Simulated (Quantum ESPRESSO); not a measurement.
Worked example: self-consistent single point of Mg14CdCo (P-6m2, 16 atoms in the cell) in Quantum ESPRESSO.

Computed with PBEsol, SSSP 1.1.2 efficiency (PBE) pseudopotentials (plane waves; Quantum ESPRESSO).

```
Mg14CdCo
1.0
    6.28492     0.00000     0.00000
   -3.14246     5.44290     0.00000
    0.00000     0.00000     9.90917
Mg Cd Co
14 1 1
Direct
  0.99644   0.49822   0.00000
  0.50178   0.00356   0.00000
  0.50178   0.49822   0.00000
  0.00157   0.50079   0.50000
  0.49922   0.99843   0.50000
  0.49922   0.50079   0.50000
  0.15981   0.84019   0.23955
  0.68038   0.84019   0.76045
  0.15981   0.31962   0.23955
  0.15981   0.84019   0.76045
  0.68038   0.84019   0.23955
  0.15981   0.31962   0.76045
  0.66667   0.33333   0.25212
  0.66667   0.33333   0.74788
  0.00000   0.00000   0.50000
  0.00000   0.00000   0.00000
```
Moments meant for the start (each program seeds them in its own way; μB, in the order of the atoms Mg Mg Mg Mg Mg Mg Mg Mg Mg Mg Mg Mg Mg Mg Cd Co): 0.0 0.0 0.0 0.0 0.0 0.0 0.0 0.0 0.0 0.0 0.0 0.0 0.0 0.0 0.0 3.0.

Reference input (self-consistent single point, DFT, PBEsol, plane waves, SSSP 1.1.2 efficiency (PBE) pseudopotentials): ecutwfc = 50 Ry; ecutrho = 400 Ry; occupations = smearing; smearing = marzari-vanderbilt; degauss = 0.0099958 Ry; nspin = 2; input_dft = pbesol; K_POINTS = automatic 4 4 2 0 0 0; conv_thr = 1e-10 Ry; mixing_beta = 0.3. This run's input differs from it in these lines:

```diff
@@ -18,3 +18,3 @@
  smearing = 'marzari-vanderbilt',
- degauss = 0.0099958,
+ degauss = 0.02205,
  nspin = 2,
```

Output (repeated stretches shortened):

```
     Self-consistent Calculation

     iteration #  1     ecut=    50.00 Ry     beta= 0.30

     total energy              =    -876.26130239 Ry
     estimated scf accuracy    <       6.33073640 Ry

     total magnetization       =     0.40 Bohr mag/cell
     absolute magnetization    =     1.16 Bohr mag/cell

     iteration #  2     ecut=    50.00 Ry     beta= 0.30

     total energy              =    -875.46848739 Ry
     estimated scf accuracy    <      70.07301872 Ry

     total magnetization       =     0.06 Bohr mag/cell
     absolute magnetization    =     0.19 Bohr mag/cell

     iteration #  3     ecut=    50.00 Ry     beta= 0.30

   [... lines left out ...]
     atom   6 (R=0.193)  charge=  0.8378  magn= -0.0037
     atom   7 (R=0.193)  charge=  0.8555  magn= -0.0097
     atom   8 (R=0.193)  charge=  0.8555  magn= -0.0097
     atom   9 (R=0.193)  charge=  0.8555  magn= -0.0097
     atom  10 (R=0.193)  charge=  0.8555  magn= -0.0097
     atom  11 (R=0.193)  charge=  0.8555  magn= -0.0097
     atom  12 (R=0.193)  charge=  0.8555  magn= -0.0097
     atom  13 (R=0.193)  charge=  0.8849  magn=  0.0070
     atom  14 (R=0.193)  charge=  0.8849  magn=  0.0070
     atom  15 (R=0.204)  charge= 10.8386  magn= -0.0067
     atom  16 (R=0.193)  charge= 16.1342  magn=  1.3269
     End of self-consistent calculation

     the Fermi energy is     4.6199 ev

!    total energy              =    -878.52804187 Ry
     estimated scf accuracy    <          4.8E-11 Ry
     smearing contrib. (-TS)   =       0.00399188 Ry
     internal energy E=F+TS    =    -878.53203375 Ry

     total magnetization       =     1.11 Bohr mag/cell
     absolute magnetization    =     1.82 Bohr mag/cell

     convergence has been achieved in  25 iterations

     Forces acting on atoms (cartesian axes, Ry/au):

     atom    1 type  1   force =    -0.00037667   -0.00021747    0.00000000
     atom    2 type  1   force =    -0.00000000    0.00043494   -0.00000000
     atom    3 type  1   force =     0.00037667   -0.00021747   -0.00000000
     atom    4 type  1   force =     0.00027886    0.00016100   -0.00000000
   [... lines left out ...]

     Total force =     0.003486     Total SCF correction =     0.000001

          total   stress  (Ry/bohr**3)                   (kbar)     P=      -10.94
  -0.00006791   0.00000000  -0.00000000           -9.99        0.00       -0.00
   0.00000000  -0.00006791  -0.00000000            0.00       -9.99       -0.00
  -0.00000000  -0.00000000  -0.00008722           -0.00       -0.00      -12.83

   JOB DONE.
```

The run converged in 25 iterations. Against the reference run the free energy rises by 1.5 meV/atom, the pressure hardly changes (-1.06 to -1.09 GPa), the largest force goes from 0.050 to 0.035 eV/Å and the size of the net moment moves little (0.08 to 0.07 μB/atom). The full log also holds: “c_bands:  2 eigenvalues not converged”.

The starting cell comes from a database of computed structures (which also holds hypothetical and non-ambient phases and stackings), without a prior relaxation at this level. With one magnetic atom in the cell only a parallel order is possible.

Cost on one core of a shared machine: roughly 9 min.
